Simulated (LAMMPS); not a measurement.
Pressure dependence of Cu (fcc) at 1770 K, from the melt.

All values are model results, not measurements: classical MD, pair style meam, file AlSiMgCuFe.meam (LAMMPS).

```json
[
 {"P (GPa)": "0", "state": "liquid", "volume": "14.205 ± 0.007 Å³/atom", "coordination number": "12.0 (counted to 3.46 Å)", "self-diffusion coefficient of Cu (not corrected for cell size)": "(7.9 ± 0.1) × 10^-5 cm²/s", "viscosity": "-"},
 {"P (GPa)": "2", "state": "liquid", "volume": "13.676 ± 0.004 Å³/atom", "coordination number": "11.8 (counted to 3.38 Å)", "self-diffusion coefficient of Cu (not corrected for cell size)": "(6.7 ± 0.1) × 10^-5 cm²/s", "viscosity": "2.1 ± 0.2 mPa s"},
 {"P (GPa)": "5", "state": "liquid", "volume": "13.096 ± 0.004 Å³/atom", "coordination number": "11.7 (counted to 3.30 Å)", "self-diffusion coefficient of Cu (not corrected for cell size)": "(6.4 ± 0.3) × 10^-5 cm²/s", "viscosity": "2.2 ± 0.2 mPa s"}
]
```

Caution (rows 2; 5): a run this short can hold a crystal over, or a liquid under, the potential's own melting point, which these runs don't give.

Estimate the isothermal bulk modulus at zero pressure. A parabola P(ln V) through the three points gives −dP/d ln V = 45 GPa at zero pressure.

States go by the mean squared displacement: a species diffuses where it passes 1.5 Å², still rises and gives D over 1e-6 cm²/s; a crystal has left its structure where atoms lie 0.35 Å off their sites on average or a cubic box changes its shape by 3 %, or the axial ratios of another lie 8 % off the starting cell's, which the potential's own relaxation can also do.

Errors of D are the spread over four groups of atoms in one short run; a floor of about 5 %, a picked value, is safer.

Errors shown are sampling errors alone.
